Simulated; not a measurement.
Results of PBE (plane waves, PAW) for antifluorite Li₂Se.

Run with plane-wave cutoff 500 eV, 10×10×10 k mesh, gaussian smearing 0.02 eV, scalar-relativistic PAW data made under PBE.

Computed at the level's own relaxed cell.

Problem. Predict the volume per atom, equilibrium lattice constant a and band gap.

Solution. 
* **volume per atom**: 18.05 Å³/atom
* **equilibrium lattice constant a**: 6.006 Å
* **band gap**: 2.98 eV (on the SCF k mesh)

Measured, for comparison: equilibrium volume per atom 18.02 Å³/atom, lattice constant a 6.002 Å (temperature not stated, no zero-point or thermal correction; as tabulated in Syrotyuk et al. (2015), arXiv:1510.06546). Computed (rounded) less measured: equilibrium volume per atom +0.2 %, lattice constant a +0.1 %.

Spin–orbit coupling is not included.

Static lattice: no zero-point or thermal effects.

The program is a code for electronic structure.
